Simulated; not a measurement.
Input of the mobility step, PBEsol, finite-displacement electron-phonon coupling, linearised Boltzmann equation, C (Fd-3m). Condition of this run: k mesh 12x12x12.

Input:
```
crystal:
  lattice:
    - [0.0, 1.7769040303, 1.7769040303]
    - [1.7769040303, 0.0, 1.7769040303]
    - [1.7769040303, 1.7769040303, 0.0]
  atoms:
    - { symbol: C, position: [0.0, 0.0, 0.0] }
    - { symbol: C, position: [0.25, 0.25, 0.25] }
kpoints:
  mp_grid: { grid: [12, 12, 12] }
hamiltonian:
  xc: pbesol
  pseudopotentials: { kind: paw }
scf:
  occupations: { method: fixed }
phonons:
  supercell: [4, 4, 4]
  carrier_mobility: { temperatures: [150, 200, 250, 300, 350, 400, 500, 600] }
```

An excerpt of its output:

```
--- Carrier mobility (electrons): potentials and phonons of a 4×4×4 supercell ---
  scattering by the run's harmonic phonons alone; scattering by impurities, by other carriers and their screening is left out, and so is spin–orbit coupling
  band edge at 17.5201 eV
  valley at (0.0000 0.3710 0.3710), 6 points alike, 0.00 meV above the edge
  a displaced site's charge and quadrupole, each over the dielectric constant: up to 0.000 e and 0.219 e·Å; the charges' sum missed by 0.132 e
  the run chose the mesh 124×124×124 (1.5 steps from a valley's bottom to the thermal energy of 150 K, as the couplings on a denser one leave too little of the memory); type phonons.carrier_mobility.mesh for another
  mobility, cm²/(V·s), of a tensor a third of its trace; what the velocities' spread within the cells of the mesh adds; mean energy transported, in kT; Lorenz number, in (k/e)²:
           mesh  steps/k_T     T (K)         cm⁻³     solution         MRTA        SERTA  in cells    energy    Lorenz
    124×124×124       1.48    150.00          few     5.5235e3     5.4815e3     5.3349e3    7.72 %     1.961     1.904
    124×124×124       1.71    200.00          few     3.4441e3     3.4290e3     3.3364e3    5.83 %     1.958     1.845
    124×124×124       1.91    250.00          few     2.3387e3     2.3298e3     2.2692e3    4.66 %     1.941     1.721
    124×124×124       2.09    300.00          few     1.6500e3     1.6438e3     1.6040e3    3.86 %     1.914     1.564
    124×124×124       2.26    350.00          few     1.1906e3     1.1860e3     1.1600e3    3.29 %     1.879     1.412
    124×124×124       2.42    400.00          few     8.7627e2     8.7288e2     8.5584e2    2.88 %     1.839     1.284
    124×124×124       2.70    500.00          few     5.0525e2     5.0332e2     4.9571e2    2.33 %     1.759     1.127
    124×124×124       2.96    600.00          few     3.1620e2     3.1508e2     3.1138e2    1.99 %     1.696     1.079
       62×62×62       0.74    150.00          few     5.9610e3     5.9119e3     5.8815e3   30.23 %     1.872     1.889
       62×62×62       0.86    200.00          few     3.6133e3     3.5953e3     3.5692e3   23.39 %     1.897     1.850
       62×62×62       0.96    250.00          few     2.4122e3     2.4018e3     2.3813e3   18.83 %     1.901     1.731
       62×62×62       1.05    300.00          few     1.6831e3     1.6762e3     1.6611e3   15.61 %     1.888     1.573
       62×62×62       1.13    350.00          few     1.2059e3     1.2010e3     1.1903e3   13.28 %     1.863     1.418
       62×62×62       1.21    400.00          few     8.8356e2     8.7995e2     8.7255e2   11.58 %     1.828     1.288
       62×62×62       1.35    500.00          few     5.0703e2     5.0502e2     5.0157e2    9.34 %     1.755     1.129
       62×62×62       1.48    600.00          few     3.1665e2     3.1551e2     3.1383e2    7.94 %     1.694     1.080
  SERTA leaves out what is scattered into a state
  not converged in the mesh: from the mesh of half the divisions the mobility moves by up to 7.92 %; 7.7 % of it stand in the velocities' spread within the cells; MRTA moves by up to 7.85 %; SERTA moves by up to 10.25 % and is not to be used
  the changes of the potential over all sites missed a rigid shift's by 0.00 % (the site terms' by 0.41 %)
  the long waves of the potentials, up to 0.766 1/Å, are read off 3 elongated supercells
  the phonons are corrected at the wavevectors of the elongated supercells: the repeat alone misses a frequency there by up to 2.86 %, and what leaves one of them out by up to 1.65 %
```

Scattering by harmonic phonons alone: no impurities, screening or carrier-carrier scattering, bands fixed at 0 K. From the fine mesh of half the divisions the full solution and MRTA move by up to 8 %, SERTA by up to 10 %. The mesh was bound by memory.
